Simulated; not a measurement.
Consider the following.

```
HfO2
1.0
    0.00000     2.54878     2.61250
    2.54878     0.00000     2.61250
    2.54878     2.54878     0.00000
Hf O
1 2
Direct
  0.00000   0.00000   0.00000
  0.25000   0.25000   0.25000
  0.75000   0.75000   0.75000
```

No spin polarisation.

Calculations: PBE (plane waves to 420 eV, PAW, scalar-relativistic without spin-orbit coupling). k-mesh 11×11×11 (Γ-centred); smearing 0.05 eV (Fermi–Dirac).

Task: Predict the gap character, space group, smallest direct gap and pressure.

Result: 
- Gap character: indirect, X → Γ
- Space group: I4/mmm (No. 139)
- Smallest direct gap: 3.57 eV
- Pressure (mean of the normal stresses, compression positive): -5.74 GPa

Spin-orbit coupling, missing from the scalar runs, can matter with Hf. The cells carry an imposed strain or load. Whether these cells are dynamically stable was not tested. The cell was made from HfO$_{2}$ in the fluorite structure (space group Fm-3m, No. 225) by this change: uniaxial strain ε_zz = +2.50 %. This is not the structure that HfO2 has at room temperature and ambient pressure.

The program is a first-principles code.
